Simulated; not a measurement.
Take TiC in the rock salt structure (space group Fm-3m, No. 225; a = 4.333 Å; relaxed with 0.1 eV smearing) as the base. Axes: x, y, z lie along the cube axes.

All numbers come from PBE, PAW, 420 eV (scalar-relativistic without spin-orbit coupling).

Strains are applied to the cell and any free atomic positions relax.

One change was made to it. Results:

```json
[
 {"quantity": "band gap", "base": "zero", "after": "zero"},
 {"quantity": "energy relative to the base (free energy F)", "base": "0 meV/atom", "after": "+8.6 meV/atom"}
]
```

### Question
What was done to the base?
A) tensor shear ε_xy = +1.71 %
B) tensor shear ε_xy = +0.57 %
C) tensor shear ε_xy = +2.00 %

### Answer
C, tensor shear ε_xy = +2.00 %. For comparison, the energy relative to the base in the other runs: tensor shear ε_xy = +0.57 % gives +0.7 meV/atom; tensor shear ε_xy = +1.71 % gives +6.3 meV/atom.

Whether these cells are dynamically stable was not tested. All final runs are without spin polarisation.
